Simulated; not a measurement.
End structure of Co on the 1x1 (10-10) surface of wurtzite ZnO (cut with top plane O + Zn), one in a 2x1 cell, started at the site 'bridge Zn-Zn (span 3.3 Å)':

Host crystal: wurtzite ZnO, with a band gap (PBE, scalar-relativistic without spin-orbit coupling).

```xyz
33
Lattice="6.5590 0.0000 0.0000 0.0000 5.2938 0.0000 0.0000 0.0000 28.5000" Properties=species:S:1:pos:R:3 pbc="T T T"
O      1.6397     1.9980     9.5337
O      4.9192     1.9980     9.5337
Zn     1.6397     5.4592     9.8703
Zn     4.9192     5.4592     9.8703
O      0.0000     4.6170    10.4747
O      3.2795     4.6170    10.4747
Zn     0.0000     2.6193    10.3425
Zn     3.2795     2.6193    10.3425
O      0.0000     1.9680    12.3364
O      3.2795     1.9680    12.3364
Zn     0.0000     5.2726    12.4339
Zn     3.2795     5.2726    12.4339
O      1.6397     4.6064    13.3227
O      4.9192     4.6064    13.3227
Zn     1.6397     2.5965    13.2567
Zn     4.9192     2.5965    13.2567
O      1.6908     1.9684    15.1868
O      4.8682     1.9684    15.1868
Zn     1.6984     5.2591    15.2152
Zn     4.8606     5.2591    15.2152
O      0.0000     4.6023    16.0399
O      3.2795     4.6324    16.2944
Zn     0.0000     2.6095    15.9982
Zn     3.2795     2.6205    16.2034
O      0.0000     1.9570    17.8861
O      3.2795     1.9909    18.2003
Zn     0.0000     5.2978    17.8564
Zn     3.2795     5.2584    18.2576
O      1.5369     4.6623    19.0539
O      5.0221     4.6623    19.0539
Zn     1.5575     2.6421    18.9184
Zn     5.0015     2.6421    18.9184
Co     0.0000     4.1961    20.2064
```

Model: 33-atom slab, 9.4 Å thick at the start under the adsorbate (thin: gaps and levels are the slab's own), 3x4x1 mesh, Fermi-Dirac 0.01 eV, dipole correction, 16 atoms held, the rest relaxed; symmetry of the start imposed; spin-polarised, ending with about 2.5 μB a cell, a value that depends on the mesh; orders that need a larger cell were not tried, no spin-orbit, no U, no dispersion correction. The slab shows no gap over 0.04 eV on its mesh. At the end it is bonded to 2 O + 3 Zn. In PBE this state lies 0.08 eV over the lowest of the starts that converged ('bridge Zn-Zn (span 3.3 Å) #2').

A negative adsorption energy means that the adsorbate is more stable on the surface than in its reference.

Task: What is the computed change of the step from the bottom to the top vacuum level, against the clean slab (PBE)?

Result: -0.73 eV

Task: Estimate the work function of the top face that PBE returns for this input.

Result: 3.85 eV

Task: Give the adsorption energy against an atom of hcp Co, ferromagnetic at the level PBE.

Result: 2.94 eV
